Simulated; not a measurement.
Start of a relaxation of tetragonal BaTiO3 (0 0 1) on zinc-blende GaP (0 0 1) (film strained to the substrate, faces as cut), prepared with a machine-learned potential:

```xyz
26
Lattice="3.8942 0.0000 0.0216 0.0000 3.8942 -0.0049 0.4845 1.9088 29.9335" Properties=species:S:1:pos:R:3 pbc="T T T"
Ga     3.7822     3.7374     5.7552
Ga     1.7580     1.7580     2.9552
Ga     3.6856     3.7284    11.2742
Ga     1.8286     1.8078     8.5033
Ga     1.5847     1.6323    14.0434
P      3.6883     1.7852     4.4210
P      1.4673     3.6946     1.5987
P      3.7596     1.7800     9.8903
P      1.8308     3.7529     7.1299
P      3.4945     2.1997    15.3493
P      1.7182     3.6322    12.6231
Ba     3.2375     3.2886    19.8426
Ti     1.3648     1.2814    17.4846
O      1.2883     1.3909    19.2930
O      1.4098     3.3793    17.4960
O      3.3365     1.4359    16.8221
Ba     3.2003     3.3028    24.4180
Ti     1.2597     5.2434    22.1575
O      1.2491     5.2468    23.9451
O      1.2543     3.2912    21.8214
O      3.2031     5.2363    21.8256
Ba     3.3955     3.4056    29.2715
Ti     1.2857     5.2774    26.6953
O      1.2744     5.2791    28.4861
O      1.2248     3.3033    26.3517
O      3.1854     5.2448    26.3617
```

Method: PBE (plane waves to 420 eV, PAW). Spin–orbit coupling is left out; the runs are not spin-polarised. Its k-point mesh 6×6×1, Fermi–Dirac width 0.05 eV.

Held fixed: cell quantities a, b, gamma; free forces relaxed under 0.04 eV/Å.

Question: What does it relax into, and how much energy is released?

Answer: The energy falls by 0.425 eV, and the end has space group P1.

```xyz
26
Lattice="3.8930 0.0001 0.0990 0.0000 3.8942 -0.0060 1.0812 1.9003 29.6819" Properties=species:S:1:pos:R:3 pbc="T T T"
Ga     4.0373     3.4990     5.8561
Ga     2.1608     1.5486     3.0400
Ga     3.8915     3.5148    11.3605
Ga     2.0165     1.5572     8.5618
Ga     1.8672     1.5181    14.0868
P      4.0727     1.5503     4.4953
P      2.2052     3.4939     1.6645
P      3.9274     1.5641     9.9881
P      2.0546     3.5023     7.1872
P      3.7834     2.3315    15.3394
P      1.9093     3.4867    12.6905
Ba     3.6771     3.4136    19.6849
Ti     1.7882     1.3928    17.3972
O      1.7426     1.5046    19.2030
O      1.7876     3.5004    17.3128
O      3.7462     1.6145    16.9382
Ba     3.5625     3.4304    24.1548
Ti     1.6733     5.3739    21.9011
O      1.6265     5.3758    23.6917
O      1.6792     3.4243    21.6065
O      3.6269     5.3703    21.6290
Ba     3.4543     3.4450    28.6967
Ti     1.5663     5.3899    26.3666
O      1.5135     5.3881    28.1507
O      1.5578     3.4288    26.0759
O      3.5066     5.3739    26.1079
```
